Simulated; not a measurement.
Cell and atoms of amorphous Hf18O39Y2:

```yaml
crystal:
  lattice:
    - [9.16226, -0.16181, -0.25663]
    - [-0.16181, 9.23688, 0.15696]
    - [-0.25663, 0.15696, 9.01503]
  atoms:
    - { symbol: Hf, position: [0.30983, 0.90741, 0.25045] }
    - { symbol: Hf, position: [0.80663, 0.49501, 0.21876] }
    - { symbol: Hf, position: [0.96523, 0.79019, 0.35932] }
    - { symbol: Hf, position: [0.50889, 0.20504, 0.75394] }
    - { symbol: Hf, position: [0.17317, 0.54391, 0.18488] }
    - { symbol: Hf, position: [0.01065, 0.74277, 0.73274] }
    - { symbol: Hf, position: [0.05069, 0.40753, 0.51814] }
    - { symbol: Hf, position: [0.68966, 0.79708, 0.02191] }
    - { symbol: Hf, position: [0.86669, 0.39096, 0.89917] }
    - { symbol: Hf, position: [0.35458, 0.90144, 0.89295] }
    - { symbol: Hf, position: [0.61903, 0.11504, 0.11924] }
    - { symbol: Hf, position: [0.48745, 0.50870, 0.90114] }
    - { symbol: Hf, position: [0.70376, 0.23445, 0.45064] }
    - { symbol: Hf, position: [0.34730, 0.27601, 0.37673] }
    - { symbol: Hf, position: [0.71682, 0.55044, 0.60967] }
    - { symbol: Hf, position: [0.32716, 0.66798, 0.56242] }
    - { symbol: Hf, position: [0.19514, 0.01052, 0.57612] }
    - { symbol: Hf, position: [0.25114, 0.25163, 0.96438] }
    - { symbol: O, position: [0.19196, 0.28572, 0.18816] }
    - { symbol: O, position: [0.39625, 0.74577, 0.37589] }
    - { symbol: O, position: [0.87317, 0.57463, 0.78412] }
    - { symbol: O, position: [0.65289, 0.38289, 0.80035] }
    - { symbol: O, position: [0.77485, 0.29359, 0.08381] }
    - { symbol: O, position: [0.99777, 0.56566, 0.35126] }
    - { symbol: O, position: [0.68179, 0.11691, 0.63976] }
    - { symbol: O, position: [0.35971, 0.86631, 0.66691] }
    - { symbol: O, position: [0.16868, 0.22983, 0.52048] }
    - { symbol: O, position: [0.86248, 0.35783, 0.62490] }
    - { symbol: O, position: [0.84110, 0.72515, 0.53817] }
    - { symbol: O, position: [0.82263, 0.81468, 0.85513] }
    - { symbol: O, position: [0.48742, 0.72948, 0.92866] }
    - { symbol: O, position: [0.25530, 0.03553, 0.05285] }
    - { symbol: O, position: [0.98442, 0.49477, 0.06926] }
    - { symbol: O, position: [0.47916, 0.25311, 0.98981] }
    - { symbol: O, position: [0.13294, 0.55739, 0.65829] }
    - { symbol: O, position: [0.34532, 0.05240, 0.40829] }
    - { symbol: O, position: [0.90455, 0.31237, 0.34910] }
    - { symbol: O, position: [0.68040, 0.55805, 0.03007] }
    - { symbol: O, position: [0.13241, 0.79047, 0.52896] }
    - { symbol: O, position: [0.50290, 0.91541, 0.14062] }
    - { symbol: O, position: [0.14258, 0.75749, 0.20240] }
    - { symbol: O, position: [0.58180, 0.02273, 0.88853] }
    - { symbol: O, position: [0.01541, 0.22992, 0.91147] }
    - { symbol: O, position: [0.80928, 0.00298, 0.06044] }
    - { symbol: O, position: [0.31686, 0.49365, 0.04091] }
    - { symbol: O, position: [0.68720, 0.47646, 0.40183] }
    - { symbol: O, position: [0.26380, 0.48328, 0.39917] }
    - { symbol: O, position: [0.17215, 0.77787, 0.88404] }
    - { symbol: O, position: [0.00862, 0.97143, 0.68058] }
    - { symbol: O, position: [0.49713, 0.30119, 0.54611] }
    - { symbol: O, position: [0.29913, 0.10055, 0.77538] }
    - { symbol: O, position: [0.53487, 0.24538, 0.27477] }
    - { symbol: O, position: [0.51685, 0.60234, 0.67352] }
    - { symbol: O, position: [0.80089, 0.72710, 0.21301] }
    - { symbol: O, position: [0.34198, 0.37284, 0.78663] }
    - { symbol: O, position: [0.06867, 0.98844, 0.34202] }
    - { symbol: O, position: [0.74919, 0.07465, 0.31871] }
    - { symbol: Y, position: [0.96665, 0.14991, 0.19257] }
    - { symbol: Y, position: [0.83893, 0.04265, 0.81141] }
```

Methods: PBE, scalar-relativistic without spin-orbit coupling; r2SCAN, scalar-relativistic without spin-orbit coupling; HSE06, scalar-relativistic without spin-orbit coupling. Neutral PBE cell, which sets pressure and energy at the geometry relaxed on the zone centre alone: sampling: a 2×2×2 Γ-centred mesh; Fermi-Dirac width 0.02 eV; no spin polarisation. Exact exchange is cut at the faces of this 9 Å cell, which leaves hybrid gaps a finite-size error.

A CHGNet melt-quench gave the starting glass, which DFT then relaxed. O atoms were pushed apart during the dynamics, to hinder bonds among them. The hot cell started wider than the set density and was brought back towards it in steps. It is the lowest in DFT energy of 2 quenches. It is a model cell: composition and starting density were chosen by hand, and all elements were melted together. No dispersion term was used. The simulated quench is rapid and tends to freeze in more defects than a deposited or slowly cooled glass has. Values belong to this one cell and scatter from quench to quench. Volume and shape were free in the relaxation. Cycles of charging lowered its energy after that relaxation.

Task: Give the pressure and the spacing of the highest filled and lowest empty levels.

Result: 
```json
{
  "Pressure on a 2×2×2 Γ-centred mesh": "3.62 GPa",
  "Largest force and stress component on that mesh (the relaxation ran on the zone centre alone)": "0.12 eV/Å and 6.0 GPa",
  "Level gap on a 2×2×2 Γ-centred mesh (PBE)": "3.58 eV",
  "Level gap at the zone centre (PBE)": "3.64 eV",
  "Level gap at the zone centre (r2SCAN)": "4.10 eV",
  "Level gap at the zone centre (HSE06)": "5.16 eV",
  "Distance between the nearest levels spread over more than a fifth of the atoms or a third of the atoms of their main element (six at least) (PBE, zone centre)": "3.90 eV"
}
```

Task: At PBE and the zone centre, how localised are the states just below and above the Fermi level (participation number: the atoms over which a state spreads)?

Result: The highest filled state is spread over 6.7 atoms' worth, largest on O55, with weights by element (charge in smoothed Voronoi cells) O 0.94, Hf 0.06, Y 0.00. The lowest empty state is spread over 11.5 atoms' worth, largest on Hf9, with weights by element (charge in smoothed Voronoi cells) O 0.44, Hf 0.41, Y 0.15.

At PBE the levels at the filled edge of the gap are localised (band-tail or defect states), and the nearest spread-out levels lie 3.9 eV apart at the zone centre.

Cut-offs for bonds: Hf-Hf 3.34 Å, Hf-O 2.78 Å, Hf-Y 3.54 Å, O-O 1.58 Å, O-Y 2.82 Å, Y-Y 3.74 Å. Two cations that share two anions don't count as bonded, nor two that share one unless they lie closer than Hf-Hf 3.25 Å, Hf-Y 3.45 Å, Y-Y 3.64 Å.

Added carriers, by PBE, scalar-relativistic without spin-orbit coupling on the zone centre alone. Charged cells keep the cell fixed and stand in a uniform background, with no image correction, at a width of 0.01 eV; where the count is odd the moment is locked at 1 μB, unless the neutral cell bore moments. Each starts from the undistorted neutral geometry alone. PBE's self-interaction favours spread-out carriers, so it can miss traps that a hybrid finds.

Task: What happens at PBE when the cell takes an extra electron and the atoms relax?

Result: Relaxation lowers the charged cell by 0.61 eV. The largest moves are O22 0.16 Å, O42 0.14 Å, Hf9 0.12 Å, O23 0.12 Å. The level that holds the added charge spreads over 9.8 atoms' worth, most on Hf9 (weight 0.21): a partly localised carrier. No bond crosses its cut-off with a change of over 0.15 Å (metal-metal contacts aside). Made neutral again at that geometry, the cell lies +0.68 eV from the neutral start.

Task: What happens at PBE when the cell takes a hole and the atoms relax?

Result: Relaxation lowers the charged cell by 0.25 eV. The largest moves are O45 0.44 Å, O56 0.40 Å, Hf18 0.27 Å, Hf1 0.26 Å. The level that was emptied spreads over 3.9 atoms' worth, most on O55 (weight 0.43): a localised (trapped) carrier, which neighbours of that atom can share. Bonds broken: Hf1-O56, Hf18-O45. Made neutral again at that geometry, the cell lies +0.76 eV from the neutral start.
